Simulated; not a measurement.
Band offset of AlP/GaP (111) on Si by the potential line-up, from a (111) superlattice of 4 double layers of AlP and 5 of GaP (both in the zinc blende type), in-plane lattice that of Si; the cell holds Al4P9Ga5. Offsets are the edge of GaP less that of AlP.

Methods: PBE (plane waves to 420 eV, PAW); HSE06 (plane waves to 420 eV, PAW); HSE06 with spin-orbit coupling (plane waves to 420 eV, PAW). Geometries and values that name no level are of the first. Values not marked SOC have no spin–orbit coupling; PBE gaps are too small against experiment. Its k-point mesh 9×9×1, Fermi–Dirac width 0.01 eV. HSE06 ran on meshes of its own (6×6×1, 6×6×2); its edges and gaps are taken over the mesh and over extra points off it, mostly where PBE has its edges.

| quantity (eV) | AlP | GaP |
|---|---|---|
| valence edge over the bulk's mean potential (HSE06) | 2.287 | 3.041 |
| conduction edge over the same (HSE06) | 4.555 | 5.340 |

In the superlattice the mean electrostatic potential energy in GaP lies -0.224 eV against that in AlP (PBE).

**Question.** Work out the offsets and the type of alignment.

**Answer.** Valence: 3.041 − (2.287) + (-0.224) = +0.53 eV. Conduction: 5.340 − (4.555) + (-0.224) = +0.56 eV. The junction is type II (staggered).
